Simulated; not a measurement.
Base system: La in the diamond structure (space group Fd-3m, No. 227; a = 6.688 Å; a hypothetical phase, not in the database extracts checked; relaxed with 0.1 eV smearing). Axes: x, y, z lie along the cube axes.

(Cell as relaxed with PBE.)

Levels (PAW): PBE (420 eV, no spin-orbit coupling); PBEsol (420 eV, no spin-orbit coupling).

Each level relaxes its own structure, without spin polarisation.

```json
[
 {"base": "volume per atom", "PBE": "37.39 Å³", "PBEsol": "35.43 Å³"},
 {"base": "lattice parameter a", "PBE": "6.688 Å", "PBEsol": "6.569 Å"},
 {"base": "band gap", "PBE": "zero", "PBEsol": "zero"}
]
```

Now apply this change: tensile biaxial strain of 0.14 % in the plane normal to [001], as in epitaxy on a mismatched substrate; the out-of-plane cell vector and the atoms relax.

| quantity | PBE | PBEsol |
|---|---|---|
| shortest interatomic distance | 2.896 Å | 2.844 Å |
| mean in-plane stress (compression positive) | 0.020 GPa | 0.012 GPa |
| out-of-plane strain | -0.31 % | -0.30 % |

PBE's shortest interatomic distance lies 0.0514 Å above PBEsol's (1.8 %); both give a small compressive in-plane stress. Neither level is exact; PBEsol is the comparison here, not a measurement.

A compressive stress under tensile strain, with the height shrinking by more than twice the in-plane strain, points to a cubic cell that is elastically unstable against tetragonal distortion. Other distortions were not tested.
